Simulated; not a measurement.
**A computed series for CaO: response to strain**

The parent structure is CaO in the rock salt structure (space group Fm-3m, No. 225).

```xyz
2
Lattice="0.0000 2.4154 2.4154 2.4154 0.0000 2.4154 2.4154 2.4154 0.0000" Properties=species:S:1:pos:R:3 pbc="T T T"
Ca     0.0000     0.0000     0.0000
O      2.4154     2.4154     2.4154
```

Cartesian axes are those of the cell as printed.

Strains are applied to the cell and any free atomic positions relax.

Method: plane-wave PAW DFT at the PBE level (unnamed code 420 eV), scalar-relativistic without spin-orbit coupling.

Notes on the quantities. energy relative to the base: free energy F.

```csv
change,energy relative to the base,smallest direct gap,band gap
base,0 meV/atom,4.03 eV,3.66 eV
tensor shear ε_xy = +1.14 %,+1.7 meV/atom,?,3.62 eV
tensor shear ε_xy = +0.57 %,+0.4 meV/atom,4.01 eV,3.64 eV
tensor shear ε_xy = +1.43 %,+2.7 meV/atom,3.96 eV,3.60 eV
tensor shear ε_xy = +2.00 %,+5.3 meV/atom,3.93 eV,?
tensor shear ε_xy = +0.86 %,+1.0 meV/atom,?,3.63 eV
tensor shear ε_xy = +0.29 %,+0.1 meV/atom,4.02 eV,3.65 eV
tensor shear ε_xy = +1.71 %,+3.9 meV/atom,3.95 eV,3.59 eV
```

**Question.** Complete the table.

**Answer.** 
- tensor shear ε_xy = +1.14 %, smallest direct gap: 3.98 eV
- tensor shear ε_xy = +2.00 %, band gap: 3.58 eV
- tensor shear ε_xy = +0.86 %, smallest direct gap: 3.99 eV

Stability against distortions was not tested.
